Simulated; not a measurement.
Start from Rh in the fcc (Cu type) structure (space group Fm-3m, No. 225; a = 3.832 Å; relaxed with 0.1 eV smearing). Axes: x, y, z lie along the cube axes.

(Cell as relaxed with PBE.)

Levels (PAW): PBE (420 eV, no SOC); r2SCAN (500 eV, no spin-orbit coupling).

Each level relaxes its own structure.

| base | PBE | r2SCAN |
|---|---|---|
| volume per atom | 14.07 Å³ | 13.73 Å³ |
| lattice parameter a | 3.832 Å | 3.802 Å |
| band gap | zero | zero |

One thing is altered: tensile biaxial strain of 0.57 % in the plane normal to [001], as in epitaxy on a mismatched substrate; the out-of-plane cell vector and the atoms relax.

```json
[
 {"quantity": "pressure (mean of the normal stresses, compression positive)", "PBE": "-1.6 GPa", "r2SCAN": "?"},
 {"quantity": "shortest interatomic distance", "PBE": "2.711 Å", "r2SCAN": "?"}
]
```

Task: Predict the r2SCAN column.

Result: 
- pressure (mean of the normal stresses, compression positive), r2SCAN: -1.7 GPa
- shortest interatomic distance, r2SCAN: 2.689 Å

PBE's shortest interatomic distance lies 0.022 Å above r2SCAN's (0.8 %). Neither level is exact; r2SCAN is the comparison here, not a measurement.

Stability against distortions was not tested. All final runs are without spin polarisation.
